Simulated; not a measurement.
Base system: Ba in the bcc (W type) structure (space group Im-3m, No. 229; relaxed with 0.1 eV smearing).

```xyz
1
Lattice="-2.5121 2.5121 2.5121 2.5121 -2.5121 2.5121 2.5121 2.5121 -2.5121" Properties=species:S:1:pos:R:3 pbc="T T T"
Ba     0.0000     0.0000     0.0000
```

Cartesian axes are those of the cell as printed.

Level of theory: PBE (plane waves to 420 eV, PAW, without spin-orbit coupling).

Base values:

```
Property                         Value
-----------------------------  -------
Pressure                       0.0 GPa
Shortest interatomic distance  4.351 Å
Band gap                          zero
```

Modification: the cell is stretched by 3.00 % along z with no lateral relaxation, atoms relaxed at fixed cell.

Task: What does the calculation give for the energy relative to the base after the change?

Result: The energy increases by 1.9 meV/atom.

Task: Estimate the effect on the pressure.

Result: The pressure (mean of the normal stresses, compression positive) goes from zero to -0.2 GPa.

Task: How does this affect the shortest interatomic distance?

Result: The shortest interatomic distance goes up by 0.044 Å to 4.395 Å.

Task: How does this affect the band gap?

Result: The band gap is still zero.

The cells carry an imposed strain or load. Whether these cells are dynamically stable was not tested.

The program is a first-principles code.
